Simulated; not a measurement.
For SnS2 (model structure, started from the 2H-MoS2 type, P6₃/mmc, No. 194, 6 atoms in the cell), PBEsol (PAW) gives:

```
Quantity                                Result
------------------------------  --------------
equilibrium lattice constant a         3.574 Å
lattice parameter c                   12.050 Å
formation enthalpy              -0.145 eV/atom
```

### Question
What does PBE-D3(BJ) (plane waves, PAW) give for the same quantities?

### Answer

- lattice constant a: 3.589 Å (goes up by 0.4 %)
- lattice parameter c: 11.886 Å (decreases by 1.4 %)
- formation enthalpy: -0.168 eV/atom (moves by -0.023 eV/atom)

Changes are worked out from the printed values.

Unless a cell is named, each level is at its own relaxed cell (PBEsol 22.22, PBE-D3(BJ) 22.09 Å³/atom).

Levels without +SOC leave out spin–orbit coupling, which shifts energies and cells of such heavy elements.

The program's density-functional and Hartree–Fock values are scalar-relativistic unless marked +SOC, with PAW data made under PBE.

A model structure was made by putting elements into a prototype or built by hand; it is no filed structure, need not be a known phase, and can be a saddle point held by its symmetry.
